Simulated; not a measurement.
Start of a relaxation of (Si,Ge,Sn) alloy cell Sn5Ge6Si5 (hexagonal diamond (lonsdaleite) start), prepared with a machine-learned potential:

```yaml
crystal:
  lattice:
    - [-4.21784, -0.03641, -6.90292]
    - [4.15460, -0.00752, -6.86467]
    - [4.16121, -7.19109, -0.00389]
  atoms:
    - { symbol: Ge, position: [0.29851, 0.62564, 0.18160] }
    - { symbol: Ge, position: [0.81063, 0.10721, 0.18735] }
    - { symbol: Si, position: [0.28666, 0.64580, 0.65054] }
    - { symbol: Ge, position: [0.80277, 0.14318, 0.64840] }
    - { symbol: Ge, position: [0.68179, 0.36698, 0.31434] }
    - { symbol: Ge, position: [0.20132, 0.86430, 0.33598] }
    - { symbol: Sn, position: [0.68398, 0.36265, 0.83696] }
    - { symbol: Sn, position: [0.21267, 0.86577, 0.83891] }
    - { symbol: Sn, position: [0.88730, 0.54540, 0.33551] }
    - { symbol: Si, position: [0.36658, 0.05761, 0.31580] }
    - { symbol: Sn, position: [0.91395, 0.54094, 0.84118] }
    - { symbol: Si, position: [0.38245, 0.07555, 0.84231] }
    - { symbol: Si, position: [0.13948, 0.42943, 0.18366] }
    - { symbol: Ge, position: [0.59927, 0.95555, 0.16838] }
    - { symbol: Si, position: [0.14166, 0.44515, 0.66605] }
    - { symbol: Sn, position: [0.59100, 0.96884, 0.65303] }
```

The numbers are results of PBE (plane waves to 420 eV, PAW), not measurements. No spin–orbit coupling. Its k-point mesh 4×4×4, Fermi–Dirac width 0.01 eV.

Held fixed: nothing of the cell; free forces relaxed under 0.03 eV/Å.

### Question
What does it relax into, and how much energy is released?

### Answer
The energy falls by 0.184 eV, and the end has space group P1.

```yaml
crystal:
  lattice:
    - [-4.22340, -0.01849, -6.91137]
    - [4.16345, -0.02246, -6.87504]
    - [4.19686, -7.27095, -0.00324]
  atoms:
    - { symbol: Ge, position: [0.30778, 0.62269, 0.18001] }
    - { symbol: Ge, position: [0.79772, 0.12380, 0.17919] }
    - { symbol: Si, position: [0.29370, 0.64106, 0.65324] }
    - { symbol: Ge, position: [0.79308, 0.14445, 0.64786] }
    - { symbol: Ge, position: [0.69351, 0.36174, 0.32914] }
    - { symbol: Ge, position: [0.19251, 0.86370, 0.33346] }
    - { symbol: Sn, position: [0.69098, 0.35982, 0.83304] }
    - { symbol: Sn, position: [0.19858, 0.86997, 0.83103] }
    - { symbol: Sn, position: [0.89443, 0.54728, 0.33594] }
    - { symbol: Si, position: [0.36701, 0.05579, 0.31972] }
    - { symbol: Sn, position: [0.91680, 0.53950, 0.84556] }
    - { symbol: Si, position: [0.38105, 0.07394, 0.83876] }
    - { symbol: Si, position: [0.14297, 0.42843, 0.18183] }
    - { symbol: Ge, position: [0.59448, 0.96136, 0.16402] }
    - { symbol: Si, position: [0.14073, 0.44441, 0.67124] }
    - { symbol: Sn, position: [0.59466, 0.96207, 0.65595] }
```
